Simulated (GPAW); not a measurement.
Input and output of a relaxation of the atoms for GeTe (R3m, 2 atoms in the cell) (GPAW).

Method of the run: PBE, GPAW PAW datasets PBE (gpaw-data 1.0.1) (plane waves; GPAW).

The change in words: one atom moved by 0.15 angstrom; convergence.density: default → 1e-05 e/electron; optimizer: default → BFGS; fmax: default → 0.02 eV/Å. Reference geometry:
```yaml
crystal:
  lattice:
    - [2.10078, 1.21288, 3.69006]
    - [-2.10078, 1.21288, 3.69006]
    - [0.00000, -2.42577, 3.69006]
  atoms:
    - { symbol: Ge, position: [0.99223, 0.99223, 0.99223] }
    - { symbol: Te, position: [0.52878, 0.52878, 0.52878] }
```

Reference input (self-consistent single point, DFT PBE, plane waves, GPAW PAW datasets PBE (gpaw-data 1.0.1)): mode = pw; ecut = 550 eV; xc = PBE; kpts = 5 5 5; mesh shift (steps) = 0 0 0; occupations.name = fermi-dirac; occupations.width = 0 eV; nbands = -6; convergence.bands = -4; symmetry.symmorphic = false; symmetry.tolerance = 0.0005; maxiter = 120. This run's input differs from it in these lines:

```diff
@@ -1,2 +1,3 @@
 from ase import Atoms
+from ase.optimize import BFGS
 from ase.units import GPa
@@ -8,3 +9,3 @@
                     [0.000000, -2.425771, 3.690064]],
-              scaled_positions=[[0.992230, 0.992230, 0.992230],
+              scaled_positions=[[1.005780, 1.005780, 1.005780],
                                 [0.528777, 0.528777, 0.528777]],
@@ -17,3 +18,3 @@
             nbands=-6,
-            convergence={'bands': -4},
+            convergence={'density': 1e-05, 'bands': -4},
             symmetry={'symmorphic': False, 'tolerance': 0.0005},
@@ -22,2 +23,8 @@
 atoms.calc = calc
+
+opt = BFGS(atoms, logfile='-')
+converged = opt.run(fmax=0.02, steps=40)
+print('Relaxation converged:', converged)
+print('Cell:', atoms.cell.cellpar().round(4))
+print(atoms.get_scaled_positions().round(5))
```

Log, with long lists cut:

```
     iter     time        total  log10-change:
                         energy   eigst   dens
iter:   1 --:--:--    -7.914572   +0.02
iter:   2 --:--:--    -7.914736   -0.83  -1.29
iter:   3 --:--:--    -7.905448   -1.46  -1.31
iter:   4 --:--:--    -7.909055   -2.99  -1.56
iter:   5 --:--:--    -7.906865c  -3.51  -1.69
iter:   6 --:--:--    -7.906917c  -4.84  -2.52
iter:   7 --:--:--    -7.906811c  -5.14  -2.58
iter:   8 --:--:--    -7.906811c  -6.17  -3.02
iter:   9 --:--:--    -7.906811c  -6.55  -3.20
iter:  10 --:--:--    -7.906812c  -6.85  -3.51
iter:  11 --:--:--    -7.906812c  -8.03c -3.91
iter:  12 --:--:--    -7.906812c  -8.05c -3.94
iter:  13 --:--:--    -7.906812c  -8.67c -4.07
iter:  14 --:--:--    -7.906812c  -9.56c -4.12
iter:  15 --:--:--    -7.906812c  -9.19c -4.14
iter:  16 --:--:--    -7.906812c  -8.60c -4.18
iter:  17 --:--:--    -7.906812c  -9.66c -4.81
iter:  18 --:--:--    -7.906812c -10.55c -4.93
iter:  19 --:--:--    -7.906812c -10.81c -4.96
iter:  20 --:--:--    -7.906812c -10.03c -5.01c
Converged after 20 iterations.

Dipole moment: (-0.000000, 0.000000, -1.084620) |e|*Ang

Energy contributions relative to reference atoms: (reference = -241888.321286)

Kinetic:         +9.721010
Potential:      -10.538126
External:        +0.000000
XC:              -7.240151
Entropy (-ST):   +0.000000
Local:           +0.150454
SIC:             +0.000000
--------------------------
Free energy:     -7.906812
Extrapolated:    -7.906812

Showing only first 2 kpts
 Kpt  Band  Eigenvalues  Occupancy
  0     3      4.33891    2.00000
  0     4      4.33891    2.00000
  0     5      8.85045    0.00000
  0     6      9.09577    0.00000

  1     3      4.44830    2.00000
  1     4      5.16920    2.00000
  1     5      6.50844    0.00000
  1     6      6.77841    0.00000

Fermi level: 6.06051

Gap: 0.659 eV
Transition (v -> c):
   [... lines left out ...]
Direct gap: 1.032 eV
Atomic positions and initial magnetic moments
Free energy:     -7.910901
Fermi level: 6.07120
Gap: 0.676 eV
Direct gap: 1.049 eV
Atomic positions and initial magnetic moments
Free energy:     -7.910478
Fermi level: 6.14870
Gap: 0.766 eV
   [... lines left out ...]

BFGS:    4 --:--:--       -7.937106        0.016477
Relaxation converged: True
Cell: [ 4.416   4.416   4.416  56.8127 56.8127 56.8126]
[[0.99975 0.99975 0.99975]
 [0.53481 0.53481 0.53481]]
Energy (eV): -7.937106
Stress tensor:
    -0.001709     0.000000     0.000000
     0.000000    -0.001709    -0.000000
     0.000000    -0.000000     0.002544
Stress (GPa, Voigt): [-0.2737 -0.2737  0.4076 -0.      0.      0.    ]
```

The run converged. GPAW prints stress with tension positive. 

Summary of the result:
Free energy E − TS (from the program's reference atoms): -7.9371 eV
Top of the valence band (on the code's own zero): 5.76 eV
Gap on the k-point mesh: 0.78 eV
Pressure: 0.05 GPa
Largest force (vector length): 0.016 eV/Å
Relaxation steps: 4

The starting cell comes from a database of computed structures (which also holds hypothetical and non-ambient phases and stackings), without a prior relaxation at this level. Its lattice was rescaled by up to half a per cent. For this run, on top of that: one atom moved by 0.15 angstrom. Spin-orbit coupling is off. The relaxation keeps the symmetry of its start, so its end need not be a minimum.

Cost on one core of a shared machine: roughly 50 s.
